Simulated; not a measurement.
# Ba on the Zr site + O vacancy in metastable tetragonal ZrO2

All values below come from PBE, PAW (plane waves to 420 eV). The supercell holds 96 host sites (2×2×2 repeats of the unit cell), with a 2×2×2 shifted k-point sampling for the final energies. Sites at the start: the Zr site; O 2.08 Å away. Energies of charged states are corrected for periodic images (point charge plus alignment at distant sites). Dielectric constants: PBE linear response of the host. These values are not converged in cell size to better than tenths of an eV.  Spin–orbit coupling is left out. Each state is the lowest found from its start.

Formation energies E_f are given with the Fermi level at the valence-band maximum. Chemical conditions: O-rich (Δμ(O) = 0.00 eV, Δμ(Zr) = -10.15 eV, Δμ(Ba) = -5.65 eV, bounded by BaO2 (I4/mmm); only phases computed here count, gases as isolated molecules at 0 K; BaZrO3 isn't counted, and could lower Δμ(Ba) and so raise every E_f). Reference phases: Ba: bcc Ba, O: O2 molecule in a box, Zr: hcp Zr.

| charge | moment (μB) | largest move off a lattice site (Å) | image correction with alignment (eV) | E_f, O-rich (eV) |
|---|---|---|---|---|
| +2† | not spin-polarised | 0.93 | -0.12 | – |
| +1 | 1.0 | 0.92 | -0.03 | 1.70 |
| 0 | not spin-polarised | 0.91 | 0.00 | 1.94 |

† Not settled in this cell, so no level is given: charge +2: a level filled in part, carriers not clearly localised, level within 0.1 eV of a band edge or past it.

Transition levels above the valence-band maximum: ε(+1/0) = 0.24 eV. With a charge missing or unsettled, these needn't be thermodynamic levels.

Flagged in the runs: a host whose relaxation on this sampling wasn't shown to rest.

All states together cost very roughly 9 core-hours.
